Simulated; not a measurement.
The reference is InP in the zinc blende structure (space group F-43m, No. 216).

```
InP
1.0
    0.00000     2.91346     2.91346
    2.91346     0.00000     2.91346
    2.91346     2.91346     0.00000
In P
1 1
Direct
  0.00000   0.00000   0.00000
  0.25000   0.25000   0.25000
```

Level of theory: LDA/PAW, no spin-orbit coupling.

Strains are applied to the cell and any free atomic positions relax.

One change was made to it. Results:

```json
[
 {"quantity": "pressure", "base": "0.0 kbar", "after": "-36.8 kbar"},
 {"quantity": "valley order (the lowest conduction-band minima on the path, energy above the VBM, named in the base's zone)", "base": "Γ 0.58 eV; L along ⟨111⟩ 1.35 eV; X along ⟨100⟩ 1.57 eV", "after": "Γ 0.25 eV; L along ⟨111⟩ 1.21 eV; X along ⟨100⟩ 1.67 eV"},
 {"quantity": "energy relative to the base (free energy F)", "base": "0 meV/atom", "after": "+18 meV/atom"}
]
```

### Question
What was done to the base?
A) isotropic strain +1.00 %
B) isotropic strain −1.50 %
C) isotropic strain +1.50 %
D) isotropic strain −2.00 %
E) isotropic strain +2.00 %

### Answer
E, isotropic strain +2.00 %. For comparison, the valley order in the other runs: isotropic strain −1.50 % gives Γ 0.82 eV; L along ⟨111⟩ 1.46 eV; X along ⟨100⟩ 1.49 eV; isotropic strain +1.50 % gives Γ 0.33 eV; L along ⟨111⟩ 1.24 eV; X along ⟨100⟩ 1.64 eV; isotropic strain +1.00 % gives Γ 0.42 eV; L along ⟨111⟩ 1.28 eV; X along ⟨100⟩ 1.62 eV; isotropic strain −2.00 % gives Γ 0.90 eV; X along ⟨100⟩ 1.46 eV; L along ⟨111⟩ 1.49 eV.

Whether these cells are dynamically stable was not tested. A zero or small gap of InP under isotropic strain +2.00 % can be the functional's error rather than a property of the material.
